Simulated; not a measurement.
Native point defects in metastable 2H silicon carbide, Si-rich limit (Δμ(C) = -0.40 eV, Δμ(Si) = 0.00 eV), Fermi level 0.20 eV above the valence-band maximum.

These are PBE, PAW (plane waves to 420 eV) values and carry that method's errors. Set-up: 96-site cell; 2×2×2 shifted k-points; host gap 2.31 eV; charged states image-corrected; corrections pass 1 eV, so highly charged states may be off by several tenths; flagged in the runs: for some of the defects a doubtful potential alignment, a host whose relaxation on this sampling wasn't shown to rest, a strain field that reaches the edge of the cell. The brackets name the void where a C interstitial was started: both relaxed to a split pair with a lattice C, so the three C interstitials are one defect reached from three starts. The neutral one at 6.85 eV is a spinless state, above the triplet at 6.77 eV.

```
defect                                         charge  E_f at the VBM (eV)
---------------------------------------------  ------  -------------------
C on the Si site                                    0                 4.01
C interstitial started as a split pair with C      +2                 5.35
C interstitial started as a split pair with C      +1                 5.70
C interstitial started as a split pair with C       0                 6.77
C interstitial started as a split pair with C      −1                 8.50
C interstitial started as a split pair with C      −2                10.64
C interstitial [void with 1C3Si nearest]           +2                 5.35
C interstitial [void with 1C3Si nearest]           +1                 5.70
C interstitial [void with 1C3Si nearest]            0                 6.85
C interstitial [void with 3C3Si nearest]           +2                 5.36
C interstitial [void with 3C3Si nearest]           +1                 5.70
C interstitial [void with 3C3Si nearest]            0                 6.77
Si vacancy                                          0                 7.64
Si vacancy                                         −1                 8.21
Si vacancy                                         −2                 9.75
Si vacancy                                         −3                11.76
```

Problem. Which of these defects is cheapest at this Fermi level, each in its lowest charge state (E_f = E_f(VBM) + q E_F)?

Solution. C on the Si site: q = 0, 4.01 + (0)(0.2) = 4.01 eV; C interstitial started as a split pair with C: q = +2, 5.35 + (+2)(0.2) = 5.75 eV; C interstitial [void with 1C3Si nearest]: q = +2, 5.35 + (+2)(0.2) = 5.75 eV; C interstitial [void with 3C3Si nearest]: q = +2, 5.36 + (+2)(0.2) = 5.76 eV; Si vacancy: q = 0, 7.64 + (0)(0.2) = 7.64 eV. Not listed: C vacancy, Si interstitial, Si interstitial started as a split pair with Si, Si on the C site. The cheapest of those listed is C on the Si site.
